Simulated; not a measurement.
**Y-slab (√7×√7) on hBN (√13×√13), twisted by 174.8° (the planes next to the gap being B/N below and Y above; layers strained to one cell); the local minimum reached from a spacing of 2.1 Å with the cell fixed and the upper two Y layers free to move only vertically, and another start can end elsewhere**

All values below come from PBE+D3(BJ) (plane waves to 420 eV, PAW). No spin–orbit coupling. Its k-point mesh 4×4×1, Fermi–Dirac width 0.05 eV. A dipole correction is on.

| Item | Result |
|---|---|
| height of the lowest Y atom above the highest hBN atom (both facing layers are buckled, so their mean planes lie further apart) | 1.99 Å |
| step of the vacuum level across the stack (top less bottom) | +0.51 eV |
| in-plane strain of Y-slab against the same thin slab relaxed alone | -3.5 % |
| interaction energy of the frozen layers | -63.9 meV/Å² |
| interaction energy without the D3 term at this geometry | -30.7 meV/Å² |
| work functions of the lower and upper faces | 2.89 and 3.40 eV |
| estimate of the barrier from a rigid shift of the sheet's edges | withheld, since binding this strong or this close can mix the sheet's bands with the metal's |
| work function of the Y-slab alone, frozen as in the stack, on the face that meets hBN | 3.43 eV |
| electron barrier by the Schottky–Mott rule, from the layers frozen as in the stack | 1.91 eV |

```
Y28B13N13
1.0
    9.04568     0.00000     0.00000
   -4.52284     7.83378     0.00000
    0.00000     0.00000    29.53000
B N Y
13 13 28
Direct
  0.12822   0.18025   0.30146
  0.20271   0.48467   0.32259
  0.28196   0.79729   0.32259
  0.35835   0.10203   0.31010
  0.43348   0.40846   0.31427
  0.51533   0.71804   0.32259
  0.59154   0.02502   0.31427
  0.66667   0.33333   0.32524
  0.74368   0.64165   0.31010
  0.81975   0.94797   0.30146
  0.89797   0.25632   0.31010
  0.97498   0.56652   0.31427
  0.05203   0.87178   0.30146
  0.17953   0.05164   0.30208
  0.25281   0.35577   0.31121
  0.33333   0.66667   0.32202
  0.41336   0.97705   0.31389
  0.48438   0.27948   0.31634
  0.56369   0.58664   0.31389
  0.64423   0.89704   0.31121
  0.72052   0.20489   0.31634
  0.79511   0.51562   0.31634
  0.87211   0.82047   0.30208
  0.94836   0.12789   0.30208
  0.02295   0.43631   0.31389
  0.10296   0.74719   0.31121
  0.04607   0.80455   0.39264
  0.19545   0.24152   0.39264
  0.33333   0.66667   0.40624
  0.47883   0.10010   0.39562
  0.62127   0.52117   0.39562
  0.75848   0.95393   0.39264
  0.89990   0.37873   0.39562
  0.00000   0.00000   0.49182
  0.13876   0.42302   0.49873
  0.28426   0.86124   0.49873
  0.42923   0.28931   0.49346
  0.57698   0.71574   0.49873
  0.71069   0.13993   0.49346
  0.86007   0.57077   0.49346
  0.04762   0.80952   0.59393
  0.19048   0.23810   0.59393
  0.33333   0.66667   0.59565
  0.47619   0.09524   0.59476
  0.61905   0.52381   0.59476
  0.76190   0.95238   0.59393
  0.90476   0.38095   0.59476
  0.00000   0.00000   0.68959
  0.14286   0.42857   0.69206
  0.28571   0.85714   0.69206
  0.42857   0.28571   0.69002
  0.57143   0.71429   0.69206
  0.71429   0.14286   0.69002
  0.85714   0.57143   0.69002
```
